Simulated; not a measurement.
# How far PBE and r2SCAN part for TiC, biaxial strain +4.00 %, plane normal [001], relaxed out of plane

The parent structure is TiC in the rock salt structure (space group Fm-3m, No. 225; a = 4.3330 Å; relaxed with 0.1 eV smearing). Axes: x, y, z lie along the cube axes.

(Cell as relaxed with PBE.)

Levels (PAW): PBE (420 eV, spin-orbit coupling left out); r2SCAN (500 eV, no spin-orbit coupling).

Each level relaxes its own structure.

```csv
base,PBE,r2SCAN
volume per atom,10.17 Å³,10.13 Å³
lattice parameter a,4.333 Å,4.328 Å
band gap,zero,zero
```

It is then changed as follows: biaxial strain +4.00 %, plane normal [001], relaxed out of plane (Cartesian); in-plane vectors clamped, the third vector and the atoms free.

```json
[
 {"quantity": "pressure (mean of the normal stresses, compression positive)", "PBE": "-12.2 GPa", "r2SCAN": "-12.7 GPa"},
 {"quantity": "band gap", "PBE": "zero", "r2SCAN": "zero"}
]
```

PBE's pressure lies 0.5 GPa above r2SCAN's; the two agree on the band gap. Neither level is exact; r2SCAN is the comparison here, not a measurement.

Whether these cells are dynamically stable was not tested. The final runs are not spin-polarised.
